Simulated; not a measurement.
An H-capped wurtzite BeO nanowire along [0001], 48 atoms a period besides the caps, relaxed period 4.344 Å, atoms relaxed at each strain.

```json
[
 {"strain": "-0.015", "energy (meV a period)": "+90.5", "axial force (nN)": "-4.54"},
 {"strain": "+0.015", "energy (meV a period)": "+84.8", "axial force (nN)": "+4.10"}
]
```

Calculation: PBE (plane waves to 420 eV, PAW). Mesh 1×1×8. No spin polarisation. Periodic along z alone, with about 11 Å of vacuum beside it. An idealised model, cut from the bulk lattice. It keeps the symmetry and period of its start, so it need not be a minimum against all distortions. Buckling under compression is shut out by symmetry and the short period. Energies are free energies at a Fermi–Dirac width of 0.02 eV, from the unstrained cell.

Largest distance between nuclei across the axis 11.0 Å.

**Question.** Work out the axial stiffness dF/dε in two ways, and what it means for a modulus.

**Answer.** From the forces: (+4.10 − (-4.54))/0.030 = 288 nN. From the energies: (E₊ + E₋)/(ε² c) = 0.1753 eV/(0.015² × 4.344 Å) = 179.4 eV/Å = 287 nN. The two agree to within 1 %. A modulus needs an area, which is a convention at this size: a disc as wide as the nuclei (11.0 Å) gives 303 GPa, one 2.5 Å wider 201 GPa.
